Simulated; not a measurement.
## Convergence test for CaF2 (Fm-3m, 3 atoms in the cell)

```
CaF2
1.0
    0.00000     2.73541     2.73541
    2.73541     0.00000     2.73541
    2.73541     2.73541     0.00000
Ca F
1 2
Direct
  0.00000   0.00000   0.00000
  0.75000   0.75000   0.75000
  0.25000   0.25000   0.25000
```

Level of theory: HSE06, default PAW files made with PBE (plane waves).

The starting cell comes from a database of computed structures (which also holds hypothetical and non-ambient phases and stackings), without a prior relaxation at this level. Its lattice was rescaled by a random factor within 2.5 % of one. The program's pressure includes its estimate of the finite-basis (Pulay) stress.

Held fixed: basis.ecutwfc = 420 eV; hamiltonian.xc = hse06; hamiltonian.pseudopotentials = {kind: paw} (the program's default PAW files); scf.occupations.method = fixed.

ΔF is the free energy per atom less that of the last row (8 8 8).

The series runs over kpoints.mp_grid.grid = 4 4 4; 5 5 5; 6 6 6; 7 7 7; 8 8 8.

From which setting on does the gap on the mesh stay within 0.05 eV of the last one?

From kpoints.mp_grid.grid = 6 6 6 on; the one before it is off by 0.062 eV.

```tsv
kpoints.mp_grid.grid	ΔF (meV/atom)	pressure (GPa)	gap on the mesh (eV)	k-points
4 4 4	-0.01	-0.14	9.338	8
5 5 5	0.04	-0.15	9.401	10
6 6 6	0.05	-0.15	9.338	16
7 7 7	0.02	-0.15	9.369	20
8 8 8	0.00	-0.14	9.338	29
```

Gaps are taken between levels on the mesh. They alternate rather than converge steadily: the even meshes share zone-boundary points that the odd ones miss, and so find a higher valence-band top. 4 4 4 thus already gives the gap of 8 8 8, while 5 5 5 and 7 7 7 overestimate it.

Keys are those of the program.
